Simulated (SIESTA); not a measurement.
SIESTA run on LaSi₂Ir₂ (I4/mmm, 5 atoms in the cell): self-consistent single point.

Method: GGA PBEsol with spin-orbit coupling, numerical atomic orbitals DZP, PseudoDojo PBEsol fully relativistic norm-conserving potentials (rewritten from UPF to PSML) (SIESTA 5.4.2).

```yaml
crystal:
  lattice:
    - [-2.06493, 2.06493, 5.17361]
    - [2.06493, -2.06493, 5.17361]
    - [2.06493, 2.06493, -5.17361]
  atoms:
    - { symbol: La, position: [0.00000, 0.00000, 0.00000] }
    - { symbol: Si, position: [0.62904, 0.62904, 0.00000] }
    - { symbol: Si, position: [0.37096, 0.37096, 0.00000] }
    - { symbol: Ir, position: [0.25000, 0.75000, 0.50000] }
    - { symbol: Ir, position: [0.75000, 0.25000, 0.50000] }
```

Reference input (self-consistent single point, DFT, GGA PBEsol, numerical atomic orbitals DZP, PseudoDojo PBEsol standard norm-conserving potentials (rewritten from UPF to PSML)): XC.functional = GGA; XC.authors = PBEsol; potentials = PseudoDojo PBEsol standard; PAO.BasisSize = DZP; PAO.EnergyShift = 0.01 Ry; MeshCutoff = 300 Ry; kgrid.MonkhorstPack = 9 9 9; OccupationFunction = MP; OccupationMPOrder = 0; ElectronicTemperature = 272 meV; MaxSCFIterations = 150; SCF.Mixer.Method = Pulay. This run's input differs from it in these lines:

```diff
@@ -1,2 +1,2 @@
-# files in the folder: La.psml Si.psml Ir.psml (PseudoDojo PBEsol standard)
+# files in the folder: La.psml Si.psml Ir.psml (PseudoDojo PBEsol fully relativistic)
 SystemName  La(SiIr)2
@@ -39,2 +39,10 @@
 ElectronicTemperature        272.0 meV
+Spin                         spin-orbit
+%block DM.InitSpin
+  1 0.00 0.00 0.00
+  2 0.00 0.00 0.00
+  3 0.00 0.00 0.00
+  4 0.00 0.00 0.00
+  5 0.00 0.00 0.00
+%endblock DM.InitSpin
```

Log, with long lists cut:

```
        iscf     Eharris(eV)        E_KS(eV)     FreeEng(eV)     dDmax    Ef(eV) dHmax(eV)
   scf:    1    -7683.736032    -7419.975017    -7420.092721  0.770697 -2.642187 27.569966
     spin moment: {S} , |S| = {   -0.00000   -0.00000   -0.00000 }     0.00000
   scf:    2    -7462.995715    -7459.892973    -7459.954392  0.429973 -3.758172  3.583464
     spin moment: {S} , |S| = {    0.00000    0.00000   -0.00000 }     0.00000
   scf:    3    -7461.069625    -7460.568391    -7460.628059  0.035822 -3.818808  1.937845
     spin moment: {S} , |S| = {   -0.00000    0.00000    0.00000 }     0.00000
   [... lines left out ...]
     spin moment: {S} , |S| = {    0.00000   -0.00000   -0.00000 }     0.00000
   scf:    8    -7460.907374    -7460.907208    -7460.975981  0.000732 -4.042464  0.032194
     spin moment: {S} , |S| = {   -0.00000   -0.00000    0.00000 }     0.00000
   scf:    9    -7460.908168    -7460.907333    -7460.976071  0.000575 -4.042342  0.000642
     spin moment: {S} , |S| = {    0.00000    0.00000    0.00000 }     0.00000
   scf:   10    -7460.907336    -7460.907333    -7460.976071  0.000011 -4.042357  0.000225
     spin moment: {S} , |S| = {   -0.00000    0.00000    0.00000 }     0.00000
SCF Convergence by DM+H criterion
max |DM_out - DM_in|         :     0.0000111941
max |H_out - H_in|      (eV) :     0.0002254835
SCF cycle converged after 10 iterations

Using DM_out to compute the final energy and forces

siesta: E_KS(eV) =            -7460.9073

siesta: E_KS - E_eggbox =     -7460.9073

siesta: Atomic forces (eV/Ang):
     1   -0.000000   -0.000000   -0.000000
     2   -0.001309   -0.001309   -0.089269
     3    0.001309    0.001309    0.089269
     4   -0.000427    0.000427    0.000000
     5    0.000427   -0.000427   -0.000000
   Tot   -0.000000   -0.000000    0.000000
   Max    0.089269
   Res    0.032604    sqrt( Sum f_i^2 / 3N )
   Max    0.089269    constrained

Stress tensor Voigt[x,y,z,yz,xz,xy] (kbar):       71.28       71.28       49.98       -0.02       -0.02       -0.15
   [... lines left out ...]
siesta: FreeEng =     -7460.976071
   [... lines left out ...]
siesta:     0.044488   -0.000091   -0.000015
siesta:    -0.000091    0.044488   -0.000015
siesta:    -0.000015   -0.000015    0.031196

siesta: Cell volume =         88.239766 Ang**3

siesta: Pressure (static):
siesta:                Solid            Molecule  Units
siesta:          -0.00043628         -0.00042640  Ry/Bohr**3
siesta:          -0.04005708         -0.03914991  eV/Ang**3
siesta:         -64.17852069        -62.72506492  kBar
```

The run converged in 10 iterations. Against the reference run the pressure goes from -2.69 to -6.42 GPa and the largest force goes from 0.163 to 0.089 eV/Å. The pseudopotentials, and with them the basis orbitals generated from them, change along with the spin-orbit coupling, so these shifts can't be put down to spin-orbit coupling alone.

The starting cell comes from a database of computed structures (which also holds hypothetical and non-ambient phases and stackings), without a prior relaxation at this level. Values carry the incompleteness of an atom-centred basis. With a pressure of about -6 GPa the cell is away from its equilibrium volume at this level.

Cost on one core of a shared machine: roughly 4 min.
